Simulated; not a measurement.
For GeS2 (I-42d, No. 122, 6 atoms in the cell; start COD 1528803), LDA (plane waves, PAW) gives:

| Quantity | Result |
|---|---|
| lattice parameter a | 5.369 Å |
| c axis length | 9.162 Å |
| bulk modulus | 20.0 GPa |
| cohesive energy | 4.43 eV/atom |
| band gap | 2.08 eV |

Q: What does r²SCAN (PAW) give for the same quantities?

A: 
- lattice constant a: 5.678 Å (rises by 5.8 %)
- lattice parameter c: 9.018 Å (falls by 1.6 %)
- bulk modulus: 22.5 GPa (increases by 12 %)
- cohesive energy: 3.66 eV/atom (falls by 0.77 eV/atom)
- band gap: 2.96 eV (increases by 0.88 eV)

Changes are worked out from the printed values.

Unless a cell is named, each level is at its own relaxed cell (LDA 22.01, r²SCAN 24.23 Å³/atom).

Levels without +SOC have no spin–orbit coupling; where heavier elements are present it shifts gaps, mostly down, and can invert bands. Density-functional gaps are differences of (generalised) Kohn–Sham levels.

Caveats: the bulk modulus is −V dP/dV from two relaxed cells at ±2 % in volume (LDA, r²SCAN); the relaxation could not lower the start's symmetry, so the cell can be a saddle point above a distorted one (LDA, r²SCAN). The program's density-functional and Hartree–Fock values are scalar-relativistic unless marked +SOC, with PAW data made under PBE.
